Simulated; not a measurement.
Start from LiTaO3 (space group R3c, No. 161).

```xyz
10
Lattice="2.5683 1.4828 4.6003 -2.5683 1.4828 4.6003 0.0000 -2.9656 4.6003" Properties=species:S:1:pos:R:3 pbc="T T T"
Li     0.0000     0.0000     9.7272
Li     0.0000     0.0000     2.8268
Ta     0.0000     0.0000    13.6334
Ta     0.0000     0.0000     6.7329
O     -0.6404     1.4369     8.0829
O      1.5646    -0.1638     8.0829
O     -0.9242    -1.2731     8.0829
O      1.0037     1.3190     5.7827
O      0.6404    -1.5287     5.7827
O     -1.6442     0.2097     5.7827
```

Cartesian axes are those of the cell as printed.

The values are results of r2SCAN (PAW, scalar-relativistic without spin-orbit coupling), not measurements.

Strains are applied to the cell and any free atomic positions relax; under biaxial strain the out-of-plane vector relaxes too.

One change was made to it. Results:

```csv
quantity,base,after
volume per atom,10.51 Å³,10.88 Å³
"pressure (mean of the normal stresses, compression positive)",0.00 GPa,-3.58 GPa
energy relative to the base (free energy F),0 meV/atom,+9.0 meV/atom
```

### Question
What was done to the base?
A) isotropic strain +3.88 %
B) biaxial strain +2.44 %, plane normal [001], relaxed out of plane
C) strain tensor (xx, yy, zz, yz, xz, xy) = (+0.33, +0.62, +0.86, −0.23, −1.14, −1.27) %
D) uniaxial strain ε_xx = −2.96 %

### Answer
B, biaxial strain +2.44 %, plane normal [001], relaxed out of plane. For comparison, the energy relative to the base in the other runs: strain tensor (xx, yy, zz, yz, xz, xy) = (+0.33, +0.62, +0.86, −0.23, −1.14, −1.27) % gives +4.8 meV/atom; uniaxial strain ε_xx = −2.96 % gives +7.2 meV/atom; isotropic strain +3.88 % gives +49 meV/atom.

No phonon test of stability was made.
